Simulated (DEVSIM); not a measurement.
**abrupt InP n-p junction**

Device: abrupt InP n-p junction, at 300 K.

```tsv
layer (left to right)	material	thickness (μm)	Nd (cm⁻³)	Na (cm⁻³)	τn (s)	τp (s)
1	InP	13.0	3.1e15	-	4.2e-10	4.2e-10
2	InP	140	-	1.3e17	4.2e-10	4.2e-10
```

Left contact: ohmic. Right contact: ohmic. Voltage is applied to the left contact. Recombination: SRH at mid-gap. Mobility is μmin + (μ − μmin)/(1 + (N/Nref)^α).

This is a model device: material constants are rounded textbook-type values typed into the input, and sizes, dopings and lifetimes were drawn at random. Values at 300 K.

| parameter | InP |
|---|---|
| gap (eV) | 1.344 |
| affinity (eV) | 4.38 |
| permittivity | 12.5 |
| Nc (cm⁻³) | 5.7e17 |
| Nv (cm⁻³) | 1.1e19 |
| μn (cm²/Vs) | 5200 |
| μp (cm²/Vs) | 170 |
| μn,min | 400 |
| μp,min | 10 |
| Nref,n | 3e17 |
| Nref,p | 4.9e17 |
| αn | 0.47 |
| αp | 0.62 |

DEVSIM, 1D drift-diffusion, Boltzmann statistics, complete ionisation; no tunnelling, impact ionisation, image-force lowering or self-heating.

```yaml
potential_step_across_the_device_at_zero_bias: 1.094 V
largest_field_in_the_device_at_zero_bias: 32000 V/cm
Dark forward voltage at 1 A/cm²: 0.876 V
Dark forward voltage at 100 A/cm²: 1.637 V
```

Small-signal capacitance in reverse bias (quasi-static):

| V (V) | C (nF/cm²) |
|---|---|
| 0.4 | 13.7 |
| 1 | 11.5 |
| 2 | 9.40 |
| 3 | 8.15 |
| 4 | 7.30 |
| 6 | 6.17 |
| 8 | 5.45 |
| 10 | 4.93 |
| 13 | 4.37 |
| 16 | 3.97 |
| 20 | 3.57 |

Dark forward current:

```tsv
V (V)	J (A/cm²)
-0.05	-1.8e-8
-0.10	-6.4e-8
-0.20	-5.2e-7
-0.25	-1.4e-6
-0.30	-3.9e-6
-0.35	-1.1e-5
-0.45	-8.1e-5
-0.50	-0.00023
-0.55	-0.00063
-0.65	-0.0052
-0.70	-0.015
-0.75	-0.048
-0.85	-0.54
-0.90	-1.8
-0.95	-4.6
-1.00	-9.0
-1.10	-21
-1.15	-27
-1.20	-34
-1.30	-49
-1.35	-56
-1.40	-64
-1.50	-79
-1.55	-87
-1.60	-94
-1.65	-100
-1.75	-120
-1.80	-130
```
